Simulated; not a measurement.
```xyz
16
Lattice="3.0919 0.0000 0.0000 -1.5460 2.6777 0.0000 0.0000 0.0000 20.2950" Properties=species:S:1:pos:R:3 pbc="T T T"
Si     0.0000     1.7851     0.0231
C      0.0000     1.7851     1.8787
Si     1.5460     0.8926     2.5485
C      1.5460     0.8926     4.4242
Si     0.0000     1.7851     5.0898
C      0.0000     1.7851     6.9650
Si     1.5460     0.8926     7.6304
C      1.5460     0.8926     9.5058
Si     0.0000     1.7851    10.1712
C      0.0000     1.7851    12.0469
Si     1.5460     0.8926    12.7255
C      1.5460     0.8926    14.5665
Al     0.0000     1.7851    15.1823
N      0.0000     1.7851    17.2418
Al     1.5460     0.8926    17.6235
N      1.5460     0.8926    19.7331
```

These are PBE (plane waves to 420 eV, PAW) values and carry that method's errors. Spin–orbit coupling is left out; PBE gaps are too small against experiment. Its k-point mesh 9×9×1, Fermi–Dirac width 0.01 eV.

Task: This cell holds two materials in layers. Name them, and give its gap.

Result: A (0001) superlattice of 6 layers of SiC and 2 of AlN (both in the wurtzite type), in-plane lattice that of SiC; the cell holds Si6C6Al2N2 (SiC held in this type, which need not be the stable form).
The strain of bulk AlN held on this lattice, in plane and along the normal comes out as -1.22 %, then +0.65 % and the PBE gap of the superlattice over the mesh and listed points off it is closed, bands overlapping by 1.0 eV.
